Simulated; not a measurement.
Cost and result by functional for the adsorption energy of OH on the 1x1 (100) surface of monoclinic ZrO2 (cut with top plane 2 O), one in a 1x1 cell, started at the site 'bridge O-O (span 5.4 Å)', in the program (plane waves, PAW). Single points on the PBE structure, on one kind of machine; costs are rough ratios of the slab run's core time (references not counted) to the cheapest single point. r2SCAN's cost holds its higher cutoff (500 against 420 eV). Differences are taken against r2SCAN for comparison alone: no measured value is at hand, so the table doesn't rank accuracy. The points keep PBE's geometry, so the relaxation of a polaron and the settling of charge on one site are left out.

Host crystal: monoclinic ZrO2, with a band gap (PBE, scalar-relativistic without spin-orbit coupling).

Slab: 26 atoms, 9.4 Å thick at the start under the adsorbate (thin: gaps and levels are the slab's own); k 4x4x1, smearing 0.01 eV, dipole-corrected; 12 atoms held, the rest relaxed; no symmetry held; spin-polarised, ending with about 1.0 μB a cell, a value that depends on the mesh; orders that need a larger cell were not tried, no spin-orbit, no U, no dispersion correction. The slab shows no gap over 0.04 eV on its mesh. At the end it is bonded to 2 Zr. In PBE it is, or lies within 0.03 eV of, the lowest of the starts that converged. These notes are the PBE run's. r2SCAN: The program's check for a lower electronic state was not made. Adsorption energies are against H2O(g) − ½ H2(g). A negative adsorption energy means that the adsorbate is more stable on the surface than in its reference.

```
functional                     relative cost  adsorption energy (eV)  less r2SCAN (eV)
-----------------------------  -------------  ----------------------  ----------------
RPBE                                       1                    1.66              0.22
r2SCAN                                     2                    1.44              0.00
PBE (the relaxed run's value)              –                    1.58              0.14
```

The values span 0.22 eV, while the single points' costs differ by a factor of roughly 2. Differences are of unrounded values.

The program is a code for electronic structure.
